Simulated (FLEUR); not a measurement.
A user runs FLEUR on La2O3 (P-3m1, 5 atoms in the cell) and asks whether the run is sound. The aim is a self-consistent single point with DFT, PBE, all-electron FLAPW (FLEUR), scalar-relativistic valence.

Cell that was meant: a = 4.0000 Å, b = 4.0000 Å, c = 6.2195 Å, α = 90.00°, β = 90.00°, γ = 120.00°.

Part of the input:

```xml
            <stateOccupation state="(5d3/2)" spinUp="0.2" spinDown="0.2"/>
            <stateOccupation state="(5d5/2)" spinUp="0.3" spinDown="0.3"/>
         </electronConfig>
         <energyParameters s="6" p="7" d="5" f="4"/>
         <lo type="SCLO" l="0" n="5" eDeriv="0"/>
         <lo type="SCLO" l="1" n="5" eDeriv="0"/>
      </species>
[...]
            <stateOccupation state="(2p1/2)" spinUp="0.6666666666667" spinDown="0.6666666666667"/>
            <stateOccupation state="(2p3/2)" spinUp="1.3333333333333" spinDown="1.3333333333333"/>
         </electronConfig>
         <energyParameters s="2" p="3" d="3" f="4"/>
      </species>
   </atomSpecies>
   <atomGroups>
```

Log, with long lists cut:

```
      Welcome to FLEUR        (www.flapw.de)
      MaX-Release 8.1          (www.max-centre.eu)

 ========== k-point set info ==========
 Selected k-point list: default-1
 k-point list type: mesh
 6 x 6 x 3
 Number of k points: 17

 ------------Calculation Setup---------------------------
 Number of basis functions:          670
 Iteration:     1   Distance:      20.93416384 me/bohr^3
 Iteration:     2   Distance:      17.36506758 me/bohr^3
 Iteration:     3   Distance:       6.88941928 me/bohr^3
 Iteration:     4   Distance:       9.16883765 me/bohr^3
 Iteration:     5   Distance:       2.17644345 me/bohr^3
   [... 10 lines left out ...]
 Iteration:    16   Distance:       0.00106503 me/bohr^3
 Iteration:    17   Distance:       0.00011907 me/bohr^3
 Iteration:    18   Distance:       0.00008380 me/bohr^3
 Iteration:    19   Distance:       0.00000924 me/bohr^3
 Reset of history
 Run finished successfully
 Stop message:
   Structural relaxation: new displacements generated

[file out, last iteration]
             iter=     20
[...]
          total density-effective poten   -2.8995442183E+04
          total charge density-energy d   -4.3403489218E+02
 Updated energy parameters for spin:           1
[...]
 fermi energy and band-weighting factors:

[...]
FERMIE:
          first approx. to ef    (T=0)  :   0.301678 htr   (energy of the highest occ. eigenvalue)
          number of occ. states  (T=0)  :        340
          first approx. to seigv (T=0)  :  -2.370758 htr
          sum of weights of occ. states :  20.000000
          sum of semicore charge        :   0.000000 e
FERHIS:  Fermi-Energy by histogram:
   [... lines left out ...]
          bandgap                     :   0.140787 htr
          charge neutrality (T=0)     :   0.000000    (zero if the highest occ. eigenvalue is "entirely" occupied)
 Direct bandgap for spin            1 :   0.14704810576400401       Htr
 ---->    free energy=                    -17221.4650201699 htr
   [... lines left out ...]
 TOTAL FORCE FOR ATOM TYPE=  1  X= -3.779   Y=  2.182   Z= -2.894
                       FX_TOT= 0.000000 FY_TOT= 0.000000 FZ_TOT=-0.006395
 TOTAL FORCE FOR ATOM TYPE=  2  X= -3.779   Y=  2.182   Z=  4.162
                       FX_TOT= 0.000000 FY_TOT= 0.000000 FZ_TOT=-0.001321
 TOTAL FORCE FOR ATOM TYPE=  3  X=  0.000   Y=  0.000   Z=  0.000
                       FX_TOT= 0.000000 FY_TOT= 0.000000 FZ_TOT= 0.000000
```

FLEUR gives forces in its relaxation mode, with a further iteration, so its stop message speaks of a relaxation.

Question: Can these results be used? Check the input.

Answer: The run is not sound. The fault is an energy parameter on the wrong branch. The radial functions are then built about the energy of another principal quantum number. To fix it, restore the quantum number of the valence shell. The run converged in 19 iterations without an error; against the sound input the free energy rises by 28.3 meV/atom, the largest force hardly changes (0.326 to 0.329 eV/Å) and the gap on the mesh goes from 3.843 to 3.831 eV.

An input that runs soundly differs in these lines (not the only fix; some lines may just follow from the change or write a value another way):
```diff
-         <energyParameters s="6" p="7" d="5" f="4"/>
+         <energyParameters s="6" p="6" d="5" f="4"/>
-         <energyParameters s="2" p="3" d="3" f="4"/>
+         <energyParameters s="2" p="2" d="3" f="4"/>
```

With that input, the run converged in 19 iterations: free energy E − TS -468620.0778 eV; top of the valence band (on the code's own zero) 8.20 eV; gap on the k-point mesh 3.84 eV; largest force (vector length) 0.326 eV/Å (DFT, PBE, all-electron FLAPW (FLEUR), scalar-relativistic valence).

On the sound input: the starting cell comes from a database of computed structures (which also holds hypothetical and non-ambient phases and stackings), without a prior relaxation at this level. Its lattice was rescaled by a random factor within 2.5 % of one. Values depend on the basis (sphere radii, cutoffs, local orbitals), which need not be converged.
